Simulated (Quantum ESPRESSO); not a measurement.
## Several settings converged on BAs (F-43m, 2 atoms in the cell)

```xyz
2
Lattice="-2.3828 0.0000 2.3828 0.0000 2.3828 2.3828 -2.3828 2.3828 0.0000" Properties=species:S:1:pos:R:3 pbc="T T T"
B      0.0000     0.0000     0.0000
As    -1.1914     1.1914     1.1914
```

Base method: PBE, SSSP 1.1.2 precision (PBE) pseudopotentials (plane waves; Quantum ESPRESSO).

Base settings: ecutwfc = 50 Ry; ecutrho = 400 Ry; occupations = smearing; smearing = fermi-dirac; degauss = 0.00147 Ry; potentials = {B: B_pbe_v1.01.uspp.F.UPF, As: As.pbe-n-rrkjus_psl.0.2.UPF}; K_POINTS = automatic 9 9 9 0 0 0; conv_thr = 1e-10 Ry; mixing_beta = 0.4.

The count of work is k-points × plane waves × bands × iterations; it is no time. Core times come from one kind of shared machine, to one figure; runs under 30 s give none.

**Zone-centre phonons against the mesh**

In this ladder: occupations = fixed; smearing = default; degauss = default; nbnd = 10; ph.x.tr2_ph = 1e-14; ph.x.fildyn = dyn.G; ph.x.epsil = true; dynmat.x.fildyn = dyn.G; dynmat.x.asr = crystal.

Frequencies are those of the unrelaxed cell, without the LO-TO term of polar crystals.

Only quantities that move along the ladder and can be compared are tabulated.

| K_POINTS | highest zone-centre frequency (cm⁻¹) | largest Born charge (mean of the diagonal) (e) | mean ε∞ |
|---|---|---|---|
| automatic 3 3 3 0 0 0 | 744.2 | 0.339 | 20.519 |
| automatic 5 5 5 0 0 0 | 709.8 | 0.458 | 12.558 |
| automatic 7 7 7 0 0 0 | 705.3 | 0.494 | 10.562 |
| automatic 11 11 11 0 0 0 | 704.5 | 0.505 | 9.835 |
| automatic 18 18 18 0 0 0 | 704.5 | 0.505 | 9.771 |
| automatic 22 22 22 0 0 0 | 704.5 | 0.505 | 9.770 |

Coarsest K_POINTS that holds the largest Born charge (mean of the diagonal) within 0.02 e of the last step, with all finer ones: automatic 7 7 7 0 0 0; the step before is off by 0.047 e.

Coarsest K_POINTS that holds the highest zone-centre frequency within 10 cm⁻¹ of the last step, with all finer ones: automatic 5 5 5 0 0 0; the step before is off by 40 cm⁻¹.

Coarsest K_POINTS that holds the mean ε∞ within 0.1 of the last step, with all finer ones: automatic 11 11 11 0 0 0; the step before is off by 0.79.

**The dielectric constant against the mesh**

In this ladder: occupations = fixed; smearing = default; degauss = default; nbnd = 10; ph.x.tr2_ph = 1e-14; ph.x.trans = false; ph.x.epsil = true; ph.x.zeu = true.

Only quantities that move along the ladder and can be compared are tabulated.

```tsv
K_POINTS	largest Born charge (mean of the diagonal) (e)	mean ε∞
automatic 3 3 3 0 0 0	0.339	20.519
automatic 5 5 5 0 0 0	0.458	12.558
automatic 7 7 7 0 0 0	0.494	10.562
automatic 11 11 11 0 0 0	0.505	9.835
automatic 22 22 22 0 0 0	0.505	9.770
```

Coarsest K_POINTS that holds the mean ε∞ within 0.5 of the last step, with all finer ones: automatic 11 11 11 0 0 0; the step before is off by 0.79.

Coarsest K_POINTS that holds the largest Born charge (mean of the diagonal) within 0.01 e of the last step, with all finer ones: automatic 11 11 11 0 0 0; the step before is off by 0.011 e.

**The size of the supercell around a displaced atom**

On BAs (F-43m, 4 atoms in the cell), and larger cells.

Steps: 2 x 1 x 1 supercell, one B atom moved by 0.02 angstrom along z; 2 x 2 x 1 supercell, one B atom moved by 0.02 angstrom along z; and so on, with the mesh thinned in proportion.

Only quantities that move along the ladder and can be compared are tabulated.

```tsv
atoms	largest change of a force by the displacement (eV/Å)	count of work / last	core time / last (rough)
4	0.3503	0.48	0.3
8	0.3726	0.47	0.4
16	0.3501	1.0	1
```

Smallest size that holds the largest change of a force by the displacement within 0.005 eV/Å: not settled: the last two steps still differ by 0.022 eV/Å, over half the tolerance, so the ladder does not show it.

On the base run: the starting cell has typed, rounded lattice constants, without a prior relaxation at this level. Its lattice was rescaled by up to half a per cent. In the base run, with a pressure of about 4 GPa the cell is away from its equilibrium volume at this level.
